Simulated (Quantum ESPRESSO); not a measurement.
Output of a Quantum ESPRESSO run (abridged):

```
     Message from routine setup:
     using ibrav=0 with symmetry is DISCOURAGED, use correct ibrav instead
     G-vector sticks info
     --------------------
     sticks:   dense  smooth     PW     G-vecs:    dense   smooth      PW
     Sum        1981     985    299                42271    14915    2487

     bravais-lattice index     =            0
     lattice parameter (alat)  =       8.9081  a.u.
     unit-cell volume          =     436.5615 (a.u.)^3
     number of atoms/cell      =            4
     number of atomic types    =            2
     number of electrons       =        28.00
     number of Kohn-Sham states=           18
     kinetic-energy cutoff     =      40.0000  Ry
     charge density cutoff     =     320.0000  Ry
     scf convergence threshold =      1.0E-09
     mixing beta               =       0.4000
     number of iterations used =            8  plain     mixing
     Exchange-correlation= SLA  PW   PSX  PSC
                           (   1   4  10   8   0   0   0)

     crystal axes: (cart. coord. in units of alat)
               a(1) = (  -0.446079   0.446079   0.775904 )
               a(2) = (   0.446079  -0.446079   0.775904 )
               a(3) = (   0.446079   0.446079  -0.775904 )

     reciprocal axes: (cart. coord. in units 2 pi/alat)
               b(1) = (  0.000000  1.120878  0.644410 )
               b(2) = (  1.120878  0.000000  0.644410 )
               b(3) = (  1.120878  1.120878  0.000000 )

     ./li_pbesol_v1.4.uspp.F.UPF
     Pseudo is Ultrasoft, Zval =  3.0
     Using radial grid of  751 points,  5 beta functions with:
     Q(r) pseudized with 10 coefficients,  rinner =    1.150   1.150   1.150

     ./ag_pbesol_v1.4.uspp.F.UPF
     Pseudo is Ultrasoft + core correction, Zval = 19.0
     Using radial grid of  887 points,  6 beta functions with:
     Q(r) pseudized with  6 coefficients,  rinner =    1.300   1.300   1.300
                                                       1.300   1.300

     atomic species   valence    mass     pseudopotential
     Li                3.00     6.94000     Li( 1.00)
     Ag               19.00   107.86820     Ag( 1.00)

      8 Sym. Ops. (no inversion) found

   Cartesian axes

     site n.     atom                  positions (alat units)
         1        Li     tau(   1) = (   0.4460790   0.0000000   0.3879520  )
         2        Li     tau(   2) = (   0.0000000   0.4460790   0.3879520  )
         3        Li     tau(   3) = (   0.0000000   0.0000000   0.7865106  )
         4        Ag     tau(   4) = (   0.0000000   0.0000000   0.0000000  )

     number of k points=    18  Gaussian smearing, width (Ry)=  0.0073
                       cart. coord. in units 2pi/alat
        k(    1) = (   0.0000000   0.0000000   0.0000000), wk =   0.0160000
        k(    2) = (   0.2241755   0.2241755   0.0000000), wk =   0.0640000
        k(    3) = (   0.4483510   0.4483510   0.0000000), wk =   0.0640000
   [... 15 lines left out ...]

     Dense  grid:    42271 G-vectors     FFT dimensions: (  54,  54,  54)

     Smooth grid:    14915 G-vectors     FFT dimensions: (  36,  36,  36)

     Initial potential from superposition of free atoms

     starting charge      26.1475, renormalised to      28.0000

     Self-consistent Calculation

     iteration #  1     ecut=    40.00 Ry     beta= 0.40
     Davidson diagonalization with overlap
     ethr =  1.00E-02,  avg # of iterations =  2.6

     total energy              =    -323.41891967 Ry
     estimated scf accuracy    <      34.12338245 Ry

     iteration #  2     ecut=    40.00 Ry     beta= 0.40
     Davidson diagonalization with overlap
     ethr =  1.00E-02,  avg # of iterations =  4.8

     total energy              =    -339.00684492 Ry
     estimated scf accuracy    <      10.47166438 Ry

     iteration #  3     ecut=    40.00 Ry     beta= 0.40
     Davidson diagonalization with overlap
     ethr =  1.00E-02,  avg # of iterations =  2.0

     total energy              =    -338.73221543 Ry
     estimated scf accuracy    <       2.47840418 Ry

   [... 10 blocks of this kind left out ...]

     iteration # 14     ecut=    40.00 Ry     beta= 0.40
     Davidson diagonalization with overlap
     ethr =  4.61E-12,  avg # of iterations =  4.9

     total energy              =    -338.69849717 Ry
     estimated scf accuracy    <       0.00000002 Ry

     iteration # 15     ecut=    40.00 Ry     beta= 0.40
     Davidson diagonalization with overlap
     ethr =  4.61E-12,  avg # of iterations =  2.9

     End of self-consistent calculation

          k = 0.0000 0.0000 0.0000 (  1861 PWs)   bands (ev):

   -86.3515 -49.8427 -49.8326 -49.8326 -39.9041 -39.6092 -39.5920   0.7059
     1.0226   1.1210   1.1210   1.2273   1.3506   9.1400   9.7639   9.7639
    10.4496  10.5982

          k = 0.2242 0.2242 0.0000 (  1845 PWs)   bands (ev):

   -86.3515 -49.8428 -49.8326 -49.8326 -39.9032 -39.6066 -39.5951   1.1005
     1.1039   1.1445   1.1464   1.2978   1.3681   7.5580   7.6292   9.1636
     9.9863  10.5441

   [... 16 blocks of this kind left out ...]

     the Fermi energy is     5.7663 ev

!    total energy              =    -338.69849717 Ry
     estimated scf accuracy    <          2.2E-11 Ry
     smearing contrib. (-TS)   =      -0.00045657 Ry
     internal energy E=F+TS    =    -338.69804060 Ry

     The total energy is F=E-TS. E is the sum of the following terms:
     one-electron contribution =    -245.20788189 Ry
     hartree contribution      =     122.15481418 Ry
     xc contribution           =     -38.57344610 Ry
     ewald contribution        =    -177.07152679 Ry

     convergence has been achieved in  15 iterations

     Forces acting on atoms (cartesian axes, Ry/au):

     atom    1 type  1   force =     0.00000000    0.00000000    0.00229151
     atom    2 type  1   force =     0.00000000    0.00000000    0.00229151
     atom    3 type  1   force =     0.00000000    0.00000000   -0.00430672
     atom    4 type  2   force =     0.00000000    0.00000000   -0.00027629

     Total force =     0.005397     Total SCF correction =     0.000002

          total   stress  (Ry/bohr**3)                   (kbar)     P=       -4.59
  -0.00002637  -0.00000000  -0.00000000           -3.88       -0.00       -0.00
  -0.00000000  -0.00002637   0.00000000           -0.00       -3.88        0.00
  -0.00000000  -0.00000000  -0.00004088           -0.00       -0.00       -6.01

   JOB DONE.
```

What input produced this log?

Other spellings and defaults could give the same log, and not every line can be read from it. The input that was run (DFT, PBEsol, plane waves, GBRV 1.5 ultrasoft (PBESOL) pseudopotentials):

```fortran
&control
    calculation = 'scf',
    prefix = 'li3ag',
    outdir = './tmp',
    pseudo_dir = './',
    tprnfor = .true.,
    tstress = .true.,
/
&system
    ibrav = 0,
    nat = 4,
    ntyp = 2,
    ecutwfc = 40,
    ecutrho = 320,
    occupations = 'smearing',
    smearing = 'gaussian',
    degauss = 0.0073499,
/
&electrons
    conv_thr = 1.0d-9,
    mixing_beta = 0.4,
/
ATOMIC_SPECIES
Li     6.9400  li_pbesol_v1.4.uspp.F.UPF
Ag   107.8682  ag_pbesol_v1.4.uspp.F.UPF
CELL_PARAMETERS bohr
  -3.97371232     3.97371232     6.91182259
   3.97371232    -3.97371232     6.91182259
   3.97371232     3.97371232    -6.91182259
ATOMIC_POSITIONS alat
Li    0.44607904    0.00000000    0.38795199
Li    0.00000000    0.44607904    0.38795199
Li    0.00000000    0.00000000    0.78651058
Ag    0.00000000    0.00000000    0.00000000
K_POINTS automatic
5 5 5  0 0 0
```

The starting cell comes from a database of computed structures (which also holds hypothetical and non-ambient phases and stackings), without a prior relaxation at this level. Its lattice was rescaled by up to half a per cent. One atom was moved a little off its site on purpose.
